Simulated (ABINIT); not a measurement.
**A self-consistent single point of WSi2 (P1, 3 atoms in the cell) with ABINIT**

Method: PBE, norm-conserving pseudopotentials (PseudoDojo nc-sr-05 PBE standard) (plane waves; ABINIT).

Input as run:

```
# WSi2, PseudoDojo nc-sr-05 PBE standard
pp_dirpath "./"
pseudos "Si.upf, W.upf"
acell 3*1.0
rprim
        -3.0330104300    3.0330104300    7.3982777779
         3.0330104300   -3.0330104300    7.3982777779
         3.0330104300    3.0330104300   -7.3982777779
natom 3
ntypat 2
znucl 14 74
typat 1 1 2
xred
         0.6647400000    0.6607680000    0.9995740000
         0.3243440000    0.3352390000    0.9724400000
         0.0109160000    0.0039940000    0.0279860000
ecut 37
ixc 11
occopt 7
tsmear 0.00499791
nband 16
kptopt 1
ngkpt 7 7 9
nshiftk 1
shiftk 0 0 0
nstep 100
tolvrs 1.0e-11
prtwf 0
prtden 0
```

Output, abridged:

```
 Symmetries : space group P1 (#  1); Bravais aP (primitive triclinic)

 -outvars: echo values of preprocessed input variables --------
            acell      1.0000000000E+00  1.0000000000E+00  1.0000000000E+00 Bohr
             ecut      3.70000000E+01 Hartree
              ixc          11
         kptrlatt        7    0    0      0    7    0      0    0    9
          kptrlen      5.10951822E+01
            natom           3
            nband          16
            ngfft          48      48      48
             nkpt         221
            nstep         100
             nsym           1
           ntypat           2
           occopt           7
            rprim     -3.0330104300E+00  3.0330104300E+00  7.3982777779E+00
                       3.0330104300E+00 -3.0330104300E+00  7.3982777779E+00
                       3.0330104300E+00  3.0330104300E+00 -7.3982777779E+00
          spgroup           1
           tolvrs      1.00000000E-11
           tsmear      4.99791000E-03 Hartree
            typat      1  1  2
             xred      6.6474000000E-01  6.6076800000E-01  9.9957400000E-01
                       3.2434400000E-01  3.3523900000E-01  9.7244000000E-01
                       1.0916000000E-02  3.9940000000E-03  2.7986000000E-02
            znucl       14.00000   74.00000

== DATASET  1 ==================================================================

 Exchange-correlation functional for the present dataset will be:
  GGA: Perdew-Burke-Ernzerhof functional - ixc=11
 Citation for XC functional:
  J.P.Perdew, K.Burke, M.Ernzerhof, PRL 77, 3865 (1996)

 Real(R)+Recip(G) space primitive vectors, cartesian coordinates (Bohr,Bohr^-1):
 R(1)= -3.0330104  3.0330104  7.3982778  G(1)=  0.0000000  0.1648527  0.0675833
 R(2)=  3.0330104 -3.0330104  7.3982778  G(2)=  0.1648527  0.0000000  0.0675833
 R(3)=  3.0330104  3.0330104 -7.3982778  G(3)=  0.1648527  0.1648527  0.0000000
 Unit cell volume ucvol=  2.7223154E+02 bohr^3
 Angles (23,13,12)=  1.38454230E+02  1.38454230E+02  6.02080322E+01 degrees

 getcut: wavevector=  0.0000  0.0000  0.0000  ngfft=  48  48  48
         ecut(hartree)=     37.000   => boxcut(ratio)=   2.04985

12 -101130 2 -1 1510                          pspcod,pspxc,lmax,lloc,mmax
     nproj     2     2     2     0

12 -101130 3 -1 1396                          pspcod,pspxc,lmax,lloc,mmax
     nproj     2     2     2     2

   6.68664218E+02                                ecore*ucvol(ha*bohr**3)

_setup2: Arith. and geom. avg. npw (full set) are    2925.884    2925.877

--- !BeginCycle
solver: {iscf: 7, nstep: 100, nline: 4, wfoptalg: 0, }
tolerances: {tolvrs: 1.00E-11, }
...

     iter   Etot(hartree)      deltaE(h)  residm     vres2
 ETOT  1  -84.304743137713    -8.430E+01 1.254E-01 5.626E+01
 ETOT  2  -84.342373749195    -3.763E-02 7.275E-02 4.451E+01
 ETOT  3  -84.345742028116    -3.368E-03 3.211E-02 3.380E+00
 ETOT  4  -84.346012801666    -2.708E-04 2.374E-02 4.948E-02
 ETOT  5  -84.346016424705    -3.623E-06 1.054E-02 1.014E-03
 ETOT  6  -84.346016509075    -8.437E-08 6.571E-03 2.539E-05
 ETOT  7  -84.346016511039    -1.965E-09 3.829E-03 2.471E-07
 ETOT  8  -84.346016511067    -2.711E-11 2.592E-03 1.152E-08
 ETOT  9  -84.346016511067    -6.395E-13 2.588E-03 2.581E-10
 ETOT 10  -84.346016511067     3.837E-13 2.297E-03 2.251E-12

 At SCF step   10       vres2   =  2.25E-12 < tolvrs=  1.00E-11 =>converged.

 Cartesian components of stress tensor (hartree/bohr^3)
  sigma(1 1)= -2.36704214E-04  sigma(3 2)=  6.02684907E-05
  sigma(2 2)= -2.16117509E-04  sigma(3 1)=  3.04720875E-05
  sigma(3 3)= -2.48158917E-04  sigma(2 1)= -3.83320897E-05

 ----iterations are completed or convergence reached----

 reduced coordinates (array xred) for    3 atoms
       0.664740000000      0.660768000000      0.999574000000
       0.324344000000      0.335239000000      0.972440000000
       0.010916000000      0.003994000000      0.027986000000
 cartesian forces (eV/Angstrom) at end:
    1      0.14397574428939     0.06456600151467     0.43495023208666
    2      0.53904484274929     1.07946893686340    -1.65987651974170
    3     -0.68302058703868    -1.14403493837807     1.22492628765504
 frms,max,avg= 9.2501469E-01 1.6598765E+00  -7.740E-09 -3.643E-08 -9.264E-08 e/A
 length scales=  1.000000000000  1.000000000000  1.000000000000 bohr
              =  0.529177208590  0.529177208590  0.529177208590 angstroms
 Fermi (or HOMO) energy (hartree) =   0.50225   Average Vxc (hartree)=  -0.46223
 Eigenvalues (hartree) for nkpt= 221  k points:
 kpt#   1, nband= 16, wtk=  0.00227, kpt=  0.0000  0.0000  0.0000 (reduced coord)
  -2.20942   -0.89660   -0.89605   -0.89494   -0.01274    0.24635    0.36543    0.37472
   0.40352    0.40541    0.51945    0.60364    0.60844    0.61617    0.61829    0.67645
      occupation numbers for kpt#   1
   2.00000    2.00000    2.00000    2.00000    2.00000    2.00000    2.00000    2.00000
   2.00000    2.00000    0.00000    0.00000    0.00000    0.00000    0.00000    0.00000
 prteigrs : prtvol=0 or 1, do not print more k-points.

--- !EnergyTerms
comment             : Components of total free energy in Hartree
kinetic             :  2.38350775595365E+01
hartree             :  1.39417517064158E+01
xc                  : -1.98693935493127E+01
Ewald energy        : -6.24906620939636E+01
psp_core            :  2.45623350471905E+00
local_psp           : -5.58693498411700E+01
non_local_psp       :  1.36503939546481E+01
internal            : -8.43459487591269E+01
'-kT*entropy'       : -6.77519398304824E-05
total_energy        : -8.43460165110668E+01
total_energy_eV     : -2.29517183234454E+03
band_energy         : -5.41953193912360E+00
...

-Cartesian components of stress tensor (GPa)         [Pressure=  6.8745E+00 GPa]
- sigma(1 1)= -6.96407724E+00  sigma(3 2)=  1.77315992E+00
- sigma(2 2)= -6.35839557E+00  sigma(3 1)=  8.96519616E-01
- sigma(3 3)= -7.30108618E+00  sigma(2 1)= -1.12776882E+00

 Calculation completed.
```

The run converged in 10 iterations.

The starting cell has typed, rounded lattice constants, without a prior relaxation at this level. Its atoms were displaced at random from the sites of space group no. 139. Spin polarisation is off. The pressure of about 7 GPa is that of the displaced geometry: the displacements contribute to it as well as the cell's volume, so it doesn't tell how far the lattice constants are from equilibrium at this level. Forces in this geometry exceed 1 eV/Å.

Cost on one core of a shared machine: roughly 8 min.
